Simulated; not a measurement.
Cost and result by functional for the adsorption energy of F on monolayer 1H MoS2, one in a 3x3 cell, started at the site 'over Mo at depth 1.6 Å', in the program (plane waves, PAW). Single points on the PBE structure, on one kind of machine; costs are rough ratios of the slab run's core time (references not counted) to the cheapest single point. r2SCAN's cost holds its higher cutoff (500 against 420 eV). Differences are taken against r2SCAN for comparison alone: no measured value is at hand, so the table doesn't rank accuracy. The points keep PBE's geometry, so the relaxation of a polaron and the settling of charge on one site are left out.

Host crystal: monolayer 1H MoS2, with a band gap (PBE, scalar-relativistic without spin-orbit coupling).

Set-up: 28 atoms; mesh 2x2x1; 0.01 eV smearing; dipole correction on; 1 atoms held, the rest relaxed; no symmetry held; spin-polarised, ending with about 1.0 μB a cell; orders that need a larger cell were not tried, no spin-orbit, no U, no dispersion correction. At the end it is bonded to S. In PBE it is, or lies within 0.03 eV of, the lowest of the starts that converged. These notes are the PBE run's. r2SCAN: The program's check for a lower electronic state was not made. Adsorption energies are against ½ F2(g). A negative adsorption energy means that the adsorbate is more stable on the surface than in its reference.

```
functional                     relative cost  adsorption energy (eV)  less r2SCAN (eV)
-----------------------------  -------------  ----------------------  ----------------
RPBE                                       1                   -0.35              0.11
r2SCAN                                     2                   -0.45              0.00
PBE (the relaxed run's value)              –                   -0.47             -0.02
```

The values span 0.12 eV, while the single points' costs differ by a factor of roughly 2. Differences are of unrounded values.

The program is a first-principles code.
